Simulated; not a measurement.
Subject: the energy of configuration A over configuration B. The value is E(A) − E(B).

Cell A: a sheet of composition W3Si6 built on WSi2 (I4/mmm) (110), with 6 atoms on that crystal's sites, 9 atoms, oblique cell of 4.57 × 4.55 Å (18.0 Å²), symmetry P2, 4.6 Å thick under 16 Å of vacuum, in-plane vectors held at the crystal's; planes from bottom to top: WSi2 × 3; spin state with PBE: run without spin, k-point mesh 7×7×1.
```xyz
9
Lattice="4.5660 0.0000 0.0000 -2.2830 3.9344 0.0000 0.0000 0.0000 20.2170" Properties=species:S:1:pos:R:3 pbc="T T T"
W      0.0000     0.0000     8.0617
Si    -0.0218     2.5917     7.8001
Si     2.3048     1.3426     7.8001
W     -1.1415     1.9672    10.1061
Si     1.2085     0.6189    10.1079
Si     1.0746     3.3155    10.1079
W      1.1415     1.9672    12.1594
Si     3.4436     0.6958    12.4166
Si    -1.1605     3.2386    12.4166
```

Cell B: a slab of WSi2 (I4/mmm) cut along (110), 9 atoms, oblique cell of 4.55 × 4.57 Å (18.0 Å²), symmetry Cmmm, 4.7 Å thick under 16 Å of vacuum, in-plane vectors held at the crystal's; planes from bottom to top: WSi2 × 3; all atoms within 0.5 Å of the crystal's sites, so no reconstruction; spin state with PBE: run without spin, k-point mesh 8×8×1.
```yaml
crystal:
  lattice:
    - [4.54880, 0.00000, 0.00000]
    - [-2.29166, 3.94930, 0.00000]
    - [0.00000, 0.00000, 20.55834]
  atoms:
    - { symbol: W, position: [0.00000, 0.00000, 0.39551] }
    - { symbol: Si, position: [0.32334, 0.66167, 0.38640] }
    - { symbol: Si, position: [0.67666, 0.33833, 0.38640] }
    - { symbol: W, position: [0.00000, 0.50000, 0.50000] }
    - { symbol: Si, position: [0.33202, 0.16601, 0.50000] }
    - { symbol: Si, position: [0.66798, 0.83399, 0.50000] }
    - { symbol: W, position: [0.00000, 0.00000, 0.60449] }
    - { symbol: Si, position: [0.32334, 0.66167, 0.61360] }
    - { symbol: Si, position: [0.67666, 0.33833, 0.61360] }
```

Plane-wave PAW calculations with the program, its default PAW set, cutoff 420 eV, 500 eV for r2SCAN. The structures are at rest with PBE, within the held lattices; other levels are single points on them. Neutral cells; Fermi-Dirac smearing of at most 0.05 eV in the solids, energies taken to zero width. The lattices are those relaxed with PBE or held as stated, so at other levels the solids can be strained, which adds to the spread. A dispersion term (D3(BJ), or D4 for r2SCAN) was computed beside these levels and is taken off wherever the name lacks it. Static lattices, no vibrational contributions. Cells are local rest points, mostly with their start's symmetry. Spin-orbit coupling is left out. Values are for these cell sizes. Cells A (P2) and B (Cmmm) got no random move, so less symmetric positions, which may lie lower, weren't tried for either.

### Question
What is the computed value (r2SCAN)?

### Answer
-0.04 eV for A less B, too close to call.

### Question
List the value at the remaining levels and say how far they part.

### Answer
```json
[
 {"Method": "PBE", "value (eV)": "0.07", "less r2SCAN": "0.11"}
]
```

The levels span 0.11 eV, from r2SCAN (-0.04) to PBE (0.07).
